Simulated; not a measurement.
**TiPt3, response to strain**

Start from TiPt3 in the Cu3Au type structure (space group Pm-3m, No. 221; a = 3.900 Å; relaxed with 0.1 eV smearing). Axes: x, y, z lie along the cube axes.

Strains are applied to the cell and any free atomic positions relax.

Level of theory: PBEsol (plane waves to 420 eV, PAW, scalar-relativistic without spin-orbit coupling).

Candidates:
(a) tensor shear ε_xy = +0.67 %
(b) tensor shear ε_xy = +0.33 %
(c) tensor shear ε_xy = +2.00 %
(d) tensor shear ε_xy = +1.00 %
(e) tensor shear ε_xy = +1.67 %

Notes on the quantities. energy relative to the base: free energy F.

Task: Order them by energy relative to the base, highest first.

Result: (c) tensor shear ε_xy = +2.00 % (+11 meV/atom), (e) tensor shear ε_xy = +1.67 % (+7.9 meV/atom), (d) tensor shear ε_xy = +1.00 % (+2.8 meV/atom), (a) tensor shear ε_xy = +0.67 % (+1.3 meV/atom), (b) tensor shear ε_xy = +0.33 % (+0.3 meV/atom)

Stability against distortions was not tested. All final runs are without spin polarisation.

The program is a code for electronic structure.
